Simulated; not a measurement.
A dielectric-response calculation of Lu2SeO2 (P-3m1, 5 atoms in the cell) with the program.

Method of the run: LDA (PW92), default PAW files made with PBE (plane waves).

```
CELL_PARAMETERS angstrom
      3.72723     0.00000     0.00000
     -1.86361     3.22788     0.00000
      0.00000     0.00000     6.66678
ATOMIC_POSITIONS crystal
  Lu 0.33333 0.66667 0.29320
  Lu 0.66667 0.33333 0.70680
  Se 0.00000 0.00000 0.00000
  O  0.33333 0.66667 0.62510
  O  0.66667 0.33333 0.37490
```

Reference input (self-consistent single point, DFT, LDA (PW92), plane waves, default PAW files made with PBE): basis.ecutwfc = 30.9 Ry; kpoints.mp_grid.grid = 8 8 4; hamiltonian.xc = lda; hamiltonian.pseudopotentials = {kind: paw} (the program's default PAW files); scf.occupations.method = fermi_dirac; scf.occupations.width = 0.0015 Ry. This run's input differs from it in these lines:

Input:
```diff
@@ -13,3 +13,3 @@
 basis:
-  ecutwfc: 30.9 Ry
+  ecutwfc: 18.4 Ry
 kpoints:
@@ -23,8 +23,4 @@
   occupations:
-    method: fermi_dirac
-    width: 0.0015 Ry
-output:
-  forces: true
-  eigenvalues: true
-  stress: true
+    method: fixed
+dielectric: {}
```

Output, abridged:

```
SCF iter   1: F=—  HF=-35485.313605 eV  |F-HF|=—  |Δ(HF+E_count)|=         —  Δρ=5.12e-2  dr2=1.13e0  ethr=1.77e-3  ⟨swp⟩=3.5  Hψ=10062  notcnv=0  defer=252
all-band conjugate gradients solve this SCF's bands
preconditioner: auto → Resta (q_TF=auto, 2.716 Å⁻¹)
SCF iter   2: F=—  HF=-35484.615347 eV  |F-HF|=—  |Δ(HF+E_count)|=   6.98e-1  Δρ=1.75e-2  dr2=1.13e-1  ethr=1.45e-3  ⟨swp⟩=2.0  Hψ=7512  notcnv=0  defer=444
   [... lines left out ...]
SCF iter   9: F=—  HF=-35484.582841 eV  |F-HF|=—  |Δ(HF+E_count)|=   1.44e-8  Δρ=5.18e-6  dr2=2.64e-8  ethr=3.28e-10  ⟨swp⟩=2.0  Hψ=5891  notcnv=0  defer=185
SCF iter  10: F=—  HF=-35484.582841 eV  |F-HF|=—  |Δ(HF+E_count)|=   7.41e-9  Δρ=1.73e-6  dr2=3.52e-9  ethr=3.38e-11  ⟨swp⟩=2.0  Hψ=6391  notcnv=0  defer=185
SCF iter  11: F=—  HF=-35484.582841 eV  |F-HF|=—  |Δ(HF+E_count)|=  2.33e-10  Δρ=5.57e-7  dr2=3.84e-10  ethr=4.52e-12  ⟨swp⟩=2.0  Hψ=5344  notcnv=0  defer=185
SCF iter  12: F=-35484.582841 eV  HF=-35484.582841 eV  |F-HF|=1.02e-10  |Δ(HF+E_count)|=  5.82e-11  Δρ=3.06e-7  dr2=7.64e-11  ethr=1.00e-12  ⟨swp⟩=8.3  Hψ=10663  notcnv=0
SCF 1 converged in 12 iterations: F = -35484.582841 eV  dr2 = 7.64e-11
DFPT response loops at Γ: preconditioner auto → Resta (q_TF=auto, 2.716 Å⁻¹)  ε∞=5.8 (no band partly filled) …
── the response to a field inside a basis, on 8×8×4 k-points: an SCF that follows is theirs, and a resumed run solves both again ──
Crystal: 5 atoms, lattice volume = 80.208 Å³
Bands: 40, of which v1, the nominal top of the filled ones, is band 39 counted from 1 (38 counted from 0)
k-points: 72 of 256 (irreducible under 4 space group operations)
Initial density: handed on by an earlier stage of this run
Initial wavefunctions: pseudopotential atomic-orbital guess (no wavefunctions were taken with the density)
   [... lines left out ...]
Free energy (F): -35484.582841 eV
Fermi energy:    13.452220 eV
   [... lines left out ...]
        -0.00000    0.00000   -2.94277
    site 4:
        -2.60338    0.00000    0.00000
         0.00000   -2.60338    0.00000
        -0.00000    0.00000   -2.94277
  Z* charge neutrality: 1.106e-1 e pre-enforcement
  solved inside a basis spanned on kpoints, on 8×8×4 k-points, its susceptibility summed on 12×12×6: ε∞ is read to err by 5.3e-2, Z* by 7.1e-2 e (field_mesh …
```

The first SCF converged in 12 iterations; the run's two SCFs took 21 together. 

Summary of the result:
```
Item                                                                                                                             Value
----------------------------------------------------------------------------------------  --------------------------------------------
Free energy E − TS (on the zero of these files)                                                                         -35484.5828 eV
Top of the valence band (on the code's own zero)                                                                              13.45 eV
Gap on the k-point mesh                                                                                                        1.76 eV
ε∞ at this k-point mesh, which may be far from converged in small-gap cells (xx, yy, zz)                              5.90, 5.90, 5.88
Born charges at this mesh (mean of the diagonal, e)                                       Lu 3.79, Lu 3.79, Se -2.14, O -2.72, O -2.72
```

The starting cell comes from a database of computed structures (which also holds hypothetical and non-ambient phases and stackings), without a prior relaxation at this level. Its lattice was rescaled by up to half a per cent. Spin-orbit coupling is off. The cutoff lies below the one recommended for these files.

Cost on one core of a shared machine: roughly 5 min.
